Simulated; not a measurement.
Band offsets of ZnS less Si at a (110) junction, both in the zinc blende type on the lattice of Si strained by -1 %, plain interfaces, from a 7/7 superlattice relaxed at PBE. Every level ran on that geometry; hybrids on coarser meshes.

Methods: PBE (plane waves to 420 eV, PAW); r2SCAN (plane waves to 500 eV, PAW); HSE06 (plane waves to 420 eV, PAW); HSE06 with spin-orbit coupling (plane waves to 420 eV, PAW). Geometries and values that name no level are of the first. Values not marked SOC have no spin–orbit coupling; PBE gaps are too small against experiment. Its k-point mesh 6×5×1, Fermi–Dirac width 0.01 eV. HSE06 ran on meshes of its own (5×4×5, 5×3×1, 5×3×4); its edges and gaps are taken over the mesh and over extra points off it, mostly where PBE has its edges.

```json
[
 {"level": "PBE", "valence offset (eV)": "-1.37", "conduction offset (eV)": "+0.19", "alignment": "type I"},
 {"level": "r2SCAN", "valence offset (eV)": "-1.51", "conduction offset (eV)": "+0.42", "alignment": "type I"},
 {"level": "HSE06 edges, PBE line-up", "valence offset (eV)": "…", "conduction offset (eV)": "…", "alignment": "…"},
 {"level": "HSE06", "valence offset (eV)": "…", "conduction offset (eV)": "…", "alignment": "–"},
 {"level": "HSE06+SOC", "valence offset (eV)": "…", "conduction offset (eV)": "…", "alignment": "…"}
]
```

Task: Some entries are withheld; supply them.

Result: 
- HSE06 edges, PBE line-up, valence offset (eV): -1.75
- HSE06 edges, PBE line-up, conduction offset (eV): +0.46
- HSE06 edges, PBE line-up, alignment: type I
- HSE06, valence offset (eV): -1.76
- HSE06, conduction offset (eV): +0.46
- HSE06+SOC, valence offset (eV): -1.75
- HSE06+SOC, conduction offset (eV): +0.45
- HSE06+SOC, alignment: type I

Against the last row, PBE's valence offset differs by +0.38 eV and its conduction offset by -0.26 eV (PBE less that row).
